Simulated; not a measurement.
CsCl-type PdAl (model structure)

Computed with LDA (plane waves, PAW).

Numerical settings: plane-wave cutoff 500 eV, 18×18×18 k mesh, Fermi–Dirac smearing 0.1 eV, scalar-relativistic PAW data made under PBE.

Cell (relaxed at this level):

```
AlPd
1.0
    3.01652     0.00000     0.00000
    0.00000     3.01652     0.00000
    0.00000     0.00000     3.01652
Al Pd
1 1
Cartesian
  1.50826   1.50826   1.50826
  0.00000   0.00000   0.00000
```

```json
{
 "band_gap": "zero (no gap)"
}
```

Note: the relaxation could raise the start's symmetry but not lower it, so the cell can be a saddle point.

Spin–orbit coupling is not included.

Computed values are for the static lattice.

Computing time: about 19 core-seconds (a rough figure).

A model structure was made by putting elements into a prototype or built by hand; it is no filed structure, need not be a known phase, and can be a saddle point held by its symmetry.
